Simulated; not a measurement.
The structure below was relaxed with the program, PBEsol, PAW, cutoff 420 eV, no spin-orbit coupling.

Space group P3m1 (No. 156); a = 2.817 Å, b = 2.817 Å, c = 7.135 Å, α = 90.00°, β = 90.00°, γ = 120.00°

| atom | site | symmetry | x | y | z |
|---|---|---|---|---|---|
| N | 1a | 3m. | 0.0000 | 0.0000 | 0.7319 |
| N | 1b | 3m. | 0.3333 | 0.6667 | 0.4445 |
| As | 1c | 3m. | 0.6667 | 0.3333 | 0.0861 |
| B | 1a | 3m. | 0.0000 | 0.0000 | 0.9473 |
| B | 1b | 3m. | 0.3333 | 0.6667 | 0.6626 |
| B | 1c | 3m. | 0.6667 | 0.3333 | 0.3776 |

Question: Write out a cell with all atoms.

Answer: 
```xyz
6
Lattice="2.8166 0.0000 0.0000 -1.4083 2.4393 0.0000 0.0000 0.0000 7.1347" Properties=species:S:1:pos:R:3 pbc="T T T"
N      0.0000     0.0000     5.2219
N      0.0000     1.6262     3.1712
As     1.4083     0.8131     0.6143
B      0.0000     0.0000     6.7590
B      0.0000     1.6262     4.7274
B      1.4083     0.8131     2.6939
```
This is the conventional cell.

Each cell is one ordered arrangement of few atoms, which overstates ordering effects compared with a random alloy. No phonon test of stability was made. The final runs are not spin-polarised. The cell was made from BN by this change: x(As) = 0.333, 6 atoms, P3m1.
